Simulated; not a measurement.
The slab is Si(100) surface of dimers buckled in the p(2x2) pattern, one row of 4 dimers, 5 layers, bottom layer H-capped and fixed; cell 7.7 x 15.3 Å; about 6 Å thick over the host's atoms, 24 atoms held; the lower dihydride is canted and the layers over it are shifted sideways by a few tenths of an Å, alike in all states. These are PBE-D3(BJ) (plane waves to 420 eV, PAW) values and carry that method's errors. Sampling: 2x1x1 k points. The slab states were run without spin polarisation. A thicker slab, a larger cell or a denser mesh can move such energies by a tenth of an eV or more. Barriers come from a climbing-image nudged elastic band between relaxed ends, or a saddle search from its top (force threshold 0.05 eV/Å), without zero-point or thermal terms. The saddle order is not shown. The ends were relaxed from one prepared geometry each.

Consider this step: H2O dissociates at its O-H bond, O on Si and H on Si (intradimer). Bonds to break: O(a0)-H(a1). Bonds to form or keep: Si(28)-H(a1), Si(30)-O(a0).

Relaxed start, atoms near the reaction:

```
atom    x (Å)   y (Å)  z (Å)
------  -----  ------  -----
Si(1)   1.947   4.513  7.159
Si(3)   4.194   4.553  7.868
Si(5)   1.054   6.538  6.419
Si(7)   4.658   6.310  6.305
Si(9)   2.848   6.273  4.850
Si(11)  6.722   6.377  5.136
Si(28)  1.564   8.323  7.912
Si(29)  1.961  12.145  7.168
Si(30)  3.885   8.278  7.335
Si(31)  4.188  12.146  7.893
Si(32)  1.064  10.116  6.421
Si(34)  4.690  10.309  6.456
Si(36)  2.895  10.101  4.920
Si(38)  6.706  10.212  5.173
Si(40)  2.865   8.194  3.564
O(a0)   4.543   7.806  9.170
H(a1)   3.750   7.957  9.733
H(a2)   4.662   6.815  9.139
```

Predict the barrier and the reaction energy of this step.

Barrier 0.35 eV forward and 1.86 eV back, reaction energy -1.51 eV.

How long are the bonds that change, at the top of the path?


```json
[
 {"pair": "Si(28)-H(a1)", "start (Å)": "2.87", "top (Å)": "1.88", "end (Å)": "1.50"},
 {"pair": "Si(30)-O(a0)", "start (Å)": "2.00", "top (Å)": "1.84", "end (Å)": "1.68"},
 {"pair": "O(a0)-H(a1)", "start (Å)": "0.98", "top (Å)": "1.30", "end (Å)": "3.66"}
]
```
